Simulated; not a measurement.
The parent structure is PtSe2 in the CdI2 type structure (space group P-3m1, No. 164; a = 3.739 Å, c = 4.635 Å; layered; relaxed with 0.1 eV smearing). Axes: x lies along a and z along c of the hexagonal cell.

The values are results of PBEsol-D3(BJ) (PAW, no spin-orbit coupling), not measurements.

Strains are applied to the cell and any free atomic positions relax.

One change was made to it. Results:

The pressure (mean of the normal stresses, compression positive) goes from zero to -0.3 GPa; the energy stays essentially unchanged.

### Question
Name the change that was made.
A. uniaxial strain ε_zz = −3.00 %
B. uniaxial strain ε_zz = +2.50 %
C. uniaxial strain ε_zz = +1.50 %
D. uniaxial strain ε_zz = +0.50 %

### Answer
D, uniaxial strain ε_zz = +0.50 %. For comparison, the pressure in the other runs: uniaxial strain ε_zz = +2.50 % gives -1.5 GPa; uniaxial strain ε_zz = +1.50 % gives -1.0 GPa; uniaxial strain ε_zz = −3.00 % gives 2.4 GPa.

Whether these cells are dynamically stable was not tested. All final runs are without spin polarisation.
